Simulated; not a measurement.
# Band offsets of ZnS against BeTe

Offsets in eV, ZnS less BeTe, by the potential line-up in superlattices of n layers of BeTe and m of ZnS; some periods, and cells without a usable line-up, are left out; in (001) cells, left-anion means that the BeTe layer ends in Te on both sides, left-cation that it ends in Be on both, and plain one of each; lattices are PBE's; HSE06 edges stand on the PBE line-up; where a layer carries a field, the mean of both interfaces. Materials are held in the type named, stable or not.

Values marked by level come from PBE (plane waves to 420 eV, PAW); HSE06 (plane waves to 420 eV, PAW). Geometries and values that name no level are of the first. No spin–orbit coupling; with elements this heavy it can move edges by tenths of an eV. HSE06 ran on meshes of its own (5×5×4, 5×4×5, 6×6×2); its edges and gaps are taken over the mesh and over extra points off it, mostly where PBE has its edges.

| type and plane | in-plane lattice | n/m | interfaces | ΔEv PBE | ΔEc PBE | ΔEv HSE06 | ΔEc HSE06 |
|---|---|---|---|---|---|---|---|
| (1) zinc blende (001) | BeTe | 6/6 | left-anion | -0.83 | -1.16 | -1.09 | -0.90 |
| (2) zinc blende (001) | BeTe | 6/6 | left-cation | -0.79 | -1.12 | -1.05 | -0.87 |
| (3) zinc blende (001) | BeTe | 6/6 | plain | -0.80 | -1.13 | -1.07 | -0.88 |
| (4) zinc blende (001) | Si | 6/6 | left-anion | -1.24 | -0.94 | -1.52 | -0.67 |
| (5) zinc blende (001) | Si | 6/6 | left-cation | -1.21 | -0.91 | -1.49 | -0.64 |
| (6) zinc blende (001) | Si | 6/6 | plain | -1.23 | -0.92 | -1.51 | -0.66 |
| (7) zinc blende (110) | BeTe | 7/7 | plain | -0.95 | -1.44 | -1.20 | -1.20 |
| (8) zinc blende (110) | Si | 7/7 | plain | -1.36 | -0.83 | -1.64 | -0.56 |
| (9) zinc blende (110) | ZnS | 7/7 | plain | -1.42 | -0.73 | -1.71 | -0.45 |
| (10) zinc blende (111) | BeTe | 4/5 | plain | -0.84 | – | -1.09 | -1.05 |
| (11) zinc blende (111) | Si | 4/5 | plain | -1.30 | – | -1.59 | -0.75 |
